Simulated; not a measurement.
Structures of equal composition on the (111) surface of fcc Ir: a pseudomorphic layer of Ti in the host's stacking; a pseudomorphic layer of Ti in the other hollow. The slabs share one bottom face, and each structure is named by its start. These are constructed structures in small cells; real faces may alloy, dewet or reconstruct in larger ones, and not all known structures of the face are among them. Slabs of about 11 Å, Fermi-Dirac smearing of 0.1 eV. Bottom of the slabs: a bare face, its two planes held. Relaxed from the named starts with such symmetry as they have, on meshes of like density; energies extrapolated to zero smearing; spin only where a row says so; no spin-orbit coupling, no U. Brackets mark spin-polarised runs, whose order is one that fits the cell.

Computed with PBE (plane waves to 420 eV, PAW).

Q: Put the candidates in order of energy per 1x1 cell, lowest first, for PBE.

A: a pseudomorphic layer of Ti in the other hollow (0.000 eV), a pseudomorphic layer of Ti in the host's stacking (0.041 eV)
